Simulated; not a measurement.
Y on the Zr site + O vacancy (monoclinic ZrO2 host)

The numbers are results of PBE, PAW (plane waves to 420 eV), not measurements. Cell: 96 sites, 2×2×2; final energies on a 2×2×2 shifted mesh. Sites at the start: the Zr site; O(2,4-fold) 2.17 Å away. Charged cells carry a point-charge image correction with potential alignment at far atoms. Dielectric constants: PBE linear response of the host. These values are not converged in cell size to better than tenths of an eV.  Spin–orbit coupling is left out. Each state is the lowest found from its start.

| charge | moment (μB) | point group | largest move off a lattice site (Å) | image correction with alignment (eV) |
|---|---|---|---|---|
| +1 | not spin-polarised | C1 | 0.34 | -0.03 |
| 0 | 1.0 | C1 | 0.12 | 0.00 |

Point groups are those of the whole cell at tolerances of 0.03 and 0.1 Å ("near" where only the looser one holds); none is given for unsettled states.

Transition levels above the valence-band maximum: ε(+1/0) = 2.45 eV. It lies inside the gap. Only charges +1 and 0 were run. Charge -1, in which the vacancy holds two electrons, was not, so it isn't shown whether the neutral state is the stable one at any Fermi level.

Flagged in the runs: a host whose relaxation on this sampling wasn't shown to rest, a strain field that reaches the edge of the cell.

All states together cost roughly 60 core-minutes.
